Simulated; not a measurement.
Band offset of AlP/BeTe (110) on Si by the potential line-up, from a (110) superlattice of 7 layers of AlP and 7 of BeTe (both in the zinc blende type), in-plane lattice that of Si; the cell holds Al7P7Be7Te7. Offsets are the edge of BeTe less that of AlP.

Methods: PBE (plane waves to 420 eV, PAW); HSE06 (plane waves to 420 eV, PAW). Geometries and values that name no level are of the first. No spin–orbit coupling; with elements this heavy it can move edges by tenths of an eV. Its k-point mesh 6×5×1, Fermi–Dirac width 0.01 eV. HSE06 ran on meshes of its own (5×4×5); its edges and gaps are taken over the mesh and over extra points off it, mostly where PBE has its edges.

```
quantity (eV)                                          AlP   BeTe
---------------------------------------------------  -----  -----
valence edge over the bulk's mean potential (HSE06)  2.288  1.039
conduction edge over the same (HSE06)                4.527  3.128
```

In the superlattice the mean electrostatic potential energy in BeTe lies +2.014 eV against that in AlP (PBE).

Task: Work out the offsets and the type of alignment.

Result: Valence: 1.039 − (2.288) + (+2.014) = +0.77 eV. Conduction: 3.128 − (4.527) + (+2.014) = +0.61 eV. The junction is type II (staggered).
